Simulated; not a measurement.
Bond-angle distributions (per cent of the angles at each element, bins of 10°) of a relaxed model of amorphous B60O90 at 1.71 g/cm³. Computed with PBE-D3(BJ), scalar-relativistic without spin-orbit coupling (plane waves to 420 eV, PAW).

A CHGNet melt-quench gave the starting glass, which DFT then relaxed. O atoms were pushed apart under 1.9 Å during the dynamics, to hinder bonds among them. The hot cell started wider than the set density and was brought back towards it in steps. It is the lowest in DFT energy of 4 quenches. It is a model cell: composition and starting density were chosen by hand, and all elements were melted together. The geometry includes D3(BJ) dispersion. Its density started from a set value of 1.83 and ended at 1.71 g/cm³. The quench (nominally 170 K/ps over its main leg) was far faster than any real one, so the model tends to hold more defects than a real film. One small periodic cell is one sample of the glass; other quenches scatter about these values. Volume and shape were free in the relaxation.

Neighbours within B-B 1.97 Å, B-O 1.68 Å, O-O 1.58 Å count as bonded. Two cations that share two anions don't count as bonded, nor two that share one unless they lie closer than B-B 1.80 Å.

```
angle (°)  at B  at O
---------  ----  ----
50-60         0     0
60-70         0     0
70-80         0     0
80-90         0     0
90-100        0     0
100-110       2     0
110-120      51    22
120-130      47    33
130-140       0    30
140-150       0    12
150-160       0     3
160-170       0     0
170-180       0     0
```

They go with these counts of neighbours within the cut-offs, cation contacts included: B mean 3.0, most often 3; O mean 2.0, most often 2.
